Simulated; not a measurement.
Input and output of a self-consistent single point for ScFeCoO4 (R3m, 7 atoms in the cell) (unnamed code)

Method: PBE (plane waves, PAW; the unnamed code).

Input as run:

Unnamed-code input:
```yaml
crystal:
  lattice:
    - [1.641489, 0.947714, 8.658292]
    - [-1.641489, 0.947714, 8.658292]
    - [0.000000, -1.895428, 8.658292]
  atoms:
    - { symbol: Sc, position: [0.000000, 0.000000, 0.000000] }
    - { symbol: Fe, position: [0.782900, 0.782900, 0.782900], spin: 4.0 }
    - { symbol: Co, position: [0.217100, 0.217100, 0.217100], spin: 3.0 }
    - { symbol: O, position: [0.871800, 0.871800, 0.871800] }
    - { symbol: O, position: [0.128200, 0.128200, 0.128200] }
    - { symbol: O, position: [0.707200, 0.707200, 0.707200] }
    - { symbol: O, position: [0.292800, 0.292800, 0.292800] }
basis:
  ecutwfc: 30.9 Ry
kpoints:
  mp_grid:
    grid: [8, 8, 8]
hamiltonian:
  xc: pbe
  pseudopotentials:
    kind: paw
magnetization:
  spin_polarized: true
scf:
  occupations:
    method: cold
    width: 0.02 Ry
output:
  forces: true
  eigenvalues: true
  stress: true
```

Log, with long lists cut:

```
WARN dft: RAYON_NUM_THREADS=1 ignored (pool sized by the plan → 1); use --threads N
basis.fft_grid_basis auto: the FFT boxes are laid along the combinations [[1, 0, -1], [0, 1, -1], [0, 0, 1]] of the cell's own vectors, 3.283, 3.283 and 8.863 …
Pseudopotentials: kind: paw
Pseudopotential: Sc, paw, valence charge 11
Pseudopotential: Fe, paw, valence charge 16
Pseudopotential: Co, paw, valence charge 17
Pseudopotential: O, paw, valence charge 6
Crystal: 7 atoms, lattice volume = 80.816 Å³
Basis set: ecut = 420.4159175005146 eV, 1607 PW (Γ), FFT grids on a1−a3, a2−a3, a3, exchange–correlation on 48×48×120 points (8 copies of the dense FFT grid, shifted against one another)
Bands: 45, of which v1, the nominal top of the filled ones, is band 34 counted from 1 (33 counted from 0)
Symmetry: 6 space group operations
Space group: R3m (ITA 160), of the structure as read, at distance tolerance 4.3e-5 Å
Magnetic group: BNS 160.65 (UNI 1295), of the structure as read, at distance tolerance 4.3e-5 Å
k-points: 65 of 512 (time reversal used)
Initial density: superposition of atomic densities (chi_scale 0.1, normalization cell, long waves kept (reshape's long-wave potential 0.07 eV rms))
Starting moments: Σ|m| = 7 μB on 2 of 7 sites
Initial wavefunctions: pseudopotential atomic-orbital guess
Eigensolver: davidson
Functional: x = pbe(κ = 0.804, μ = 0.2195149727645171), c = pbe(β = 0.06672455060314922)
SCF iter   1: F=—  HF=-14014.727833 eV  |F-HF|=—  |Δ(HF+E_count)|=         —  Δρ=8.27e-2 (↑4.23e-2 ↓8.27e-2)  dr2=8.97e0  dr2_m=8.10e-1  M=6.448 μB ∫|m|=6.448 μB  β_m=0.30  ethr=3.10e-3  ⟨swp⟩=5.2  Hψ=17691  notcnv=0
Mixer restart at iter 1: flushing history
all-band conjugate gradients solve this SCF's bands
preconditioner: auto → Kerker (q_TF=auto, 2.651 Å⁻¹)
spin=Collinear: Kerker preconditioning applied to the charge; magnetization (m = ρ↑ − ρ↓) channel mixes plain (no charge-response kernel on spin).
SCF iter   2: F=—  HF=-14015.086007 eV  |F-HF|=—  |Δ(HF+E_count)|=   3.58e-1  Δρ=3.48e-2 (↑3.48e-2 ↓2.90e-2)  dr2=2.23e0  dr2_m=3.80e-1  M=7.402 μB ∫|m|=7.403 μB  β_m=0.35  ethr=3.10e-3  ⟨swp⟩=2.1  Hψ=12511  notcnv=0  defer=261
   [... lines left out ...]
SCF iter  34: F=—  HF=-14015.165190 eV  |F-HF|=—  |Δ(HF+E_count)|=   2.33e-7  S|Δr|=    0.00e0  Δρ=7.92e-5 (↑7.92e-5 ↓3.02e-5)  dr2=8.08e-6  dr2_m=1.06e-6  M=1.275 μB ∫|m|=7.443 μB  β_m=0.59  ethr=4.30e-9  ⟨swp⟩=2.0  Hψ=7957  notcnv=0  defer=287  recentre
SCF iter  35: F=—  HF=-14015.165190 eV  |F-HF|=—  |Δ(HF+E_count)|=   3.08e-7  S|Δr|=    0.00e0  Δρ=3.29e-5 (↑2.62e-5 ↓3.29e-5)  dr2=4.55e-6  dr2_m=1.81e-7  M=1.275 μB ∫|m|=7.442 μB  β_m=0.51  ethr=4.30e-9  ⟨swp⟩=2.0  Hψ=7987  notcnv=0  defer=287
SCF iter  36: F=—  HF=-14015.165190 eV  |F-HF|=—  |Δ(HF+E_count)|=   3.89e-8  S|Δr|=    0.00e0  Δρ=2.93e-5 (↑2.80e-5 ↓2.93e-5)  dr2=3.75e-6  dr2_m=1.87e-7  M=1.275 μB ∫|m|=7.442 μB  β_m=0.76  ethr=4.30e-9  ⟨swp⟩=1.0  Hψ=5549  notcnv=0  defer=287
SCF iter  37: F=-14015.165190 eV  HF=-14015.165190 eV  |F-HF|=5.56e-8  |Δ(HF+E_count)|=   9.72e-8  S|Δr|=    0.00e0  Δρ=4.85e-6 (↑4.85e-6 ↓3.92e-6)  dr2=7.48e-8  dr2_m=3.29e-9  M=1.276 μB ∫|m|=7.442 μB  ethr=1.47e-10  ⟨swp⟩=9.4  Hψ=23391  notcnv=0
SCF 1 converged in 37 iterations: F = -14015.165190 eV  dr2 = 7.48e-8
WARN: the starting moments were not kept: 1 of 2 ended reversed and 1 kept their direction, counting a site from 0.1 μB …
Stability not checked (fill_not_monotonic)
SCF converged after 37 iterations
Magnetization: 1.2759 μB (34.6380 up, 33.3620 down)
Absolute magnetization: 7.4443 μB (∫|ρ↑−ρ↓|, with the PAW one-centre terms)
Spin contamination: 3.1855 ħ² per cell (⟨S²⟩ above its minimum at these occupations)
Per-site moments (μB) at R_I (Å): [(0.004164679599196932, 0.8943868815394496), (3.454254583882833, 0.7923076716521034), (-2.454057313019116, 0.7923076716521035), (-0.2822967178211742, 0.7923076716521035), (0.30156978299356246, 0.7923076716521034), [...]
Free energy (F): -14015.165190 eV
Harris-Foulkes:  -14015.165190 eV  (|F-HF|=5.56e-8)
Internal energy: -14015.159338 eV  (E = F + TS)
E sigma→0 (E₀):  -14015.163239 eV
Entropy (-TS):   -0.005852 eV (-0.836 meV/atom)
Fermi energy:    10.594379 eV
--- Per-component energies (eV) ---
  E_band       = -881.350783
  E_kinetic    = 1743.621644
  E_local      = -8975.563314  (includes V_loc(G=0)·N_el)
  E_nonlocal   = 959.089272
  E_hartree    = 3645.492116
  E_xc         = -670.899534
  E_vxc        = -855.380921  (∫ρ·V_xc dr)
  E_paw        = -4470.069019  (= ΣΔE_a)
  E_vpaw       = -1044.104890  (= ΣTr[D̂ρ^β])
   [... lines left out ...]
--- Stress (GPa, compression-positive) ---
        1.178846       0.000000       0.000000
        0.000000       1.178846      -0.000000
        0.000000      -0.000000      -0.142120
  P = ⅓ Tr σ = 0.7385 GPa (7.385 kbar)
  The stress holds the Pulay correction. Without it, at fixed plane waves, as pw.x and ABINIT print it: P = 0.0985 GPa
--- Band table (eV; the first three rows and the last of 130) ---
  k-point 0 ↑: bands = ["-83.3467", "-79.8718", "-46.7130", "-46.7130", "-46.6020", "-46.0769", "-45.7910", "-45.7910", "-39.0198", "-17.7603", "-17.4475", "-17.4475", "-9.2254", "-8.2054", "-8.0448", "-7.1332", "3.6845", "3.6845", "4.3641", [...]
  k-point 1 ↑: bands = ["-83.3466", "-79.8717", "-46.7151", "-46.7136", "-46.6018", "-46.0766", "-45.7939", "-45.7917", "-39.0132", "-17.7426", "-17.5197", "-17.4597", "-9.1429", "-8.1106", "-7.9934", "-7.1737", "3.6048", "3.8017", "4.3968", [...]
  k-point 2 ↑: bands = ["-83.3463", "-79.8712", "-46.7201", "-46.7148", "-46.6013", "-46.0761", "-45.8009", "-45.7934", "-38.9970", "-17.7127", "-17.6748", "-17.4891", "-8.9395", "-7.9266", "-7.8627", "-7.2358", "3.4691", "4.1115", "4.2594", [...]
  k-point 64 ↓: bands = ["-86.4963", "-75.4551", "-49.8158", "-49.8158", "-49.6246", "-41.6231", "-41.5515", "-41.5515", "-39.0148", "-17.7555", "-17.4419", "-17.4419", "-9.0020", "-8.3795", "-7.9304", "-7.1757", "4.2671", "4.2671", "4.3511", [...]
```

The run converged in 37 iterations.

The starting cell was generated: these elements placed on a structure prototype, without a prior relaxation; it need not be a known phase or ordering of this composition. The magnetic order is the one reached from the typed start; others were not searched systematically. Fe and Co started parallel and ended antiparallel. Among the iterations left out above, the run nearly settled at a lower energy, -14015.24 eV, before it converged at -14015.165 eV, so the state shown is probably not the ground state. The program warned that a starting moment was not kept. Forces in this geometry exceed 1 eV/Å. The unnamed code's pressure includes its estimate of the finite-basis (Pulay) stress. Without the estimate this run gives 0.10 GPa.

Cost on one core of a shared machine: roughly 2 min.
